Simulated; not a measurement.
Start of a relaxation of zinc blende ZnTe, (001) cell, strained to CdTe +2.0% (held in plane at the lattice of CdTe strained by +2 %):

```
CELL_PARAMETERS angstrom
      4.77337     0.00000     0.00000
      0.00000     4.77337     0.00000
      0.00000     0.00000     5.77608
ATOMIC_POSITIONS crystal
  Zn 0.00000 0.00000 0.00000
  Te 0.50000 0.00000 0.25000
  Zn 0.50000 0.50000 0.50000
  Te 0.00000 0.50000 0.75000
```

All values below come from PBE (plane waves to 420 eV, PAW). Scalar-relativistic, without spin–orbit coupling. Its k-point mesh 7×7×6, Fermi–Dirac width 0.01 eV.

Held fixed: cell quantities a, b, angles; free forces relaxed under 0.01 eV/Å.

Problem. What does it relax into, and how much energy is released?

Solution. The energy falls by 0.027 eV, and the end has space group I-4m2, which the start had and the run cannot lower.

```
CELL_PARAMETERS angstrom
      4.77337     0.00000     0.00000
      0.00000     4.77337     0.00000
      0.00000     0.00000     5.52267
ATOMIC_POSITIONS crystal
  Zn 0.00000 0.00000 0.00000
  Te 0.50000 0.00000 0.25000
  Zn 0.50000 0.50000 0.50000
  Te 0.00000 0.50000 0.75000
```
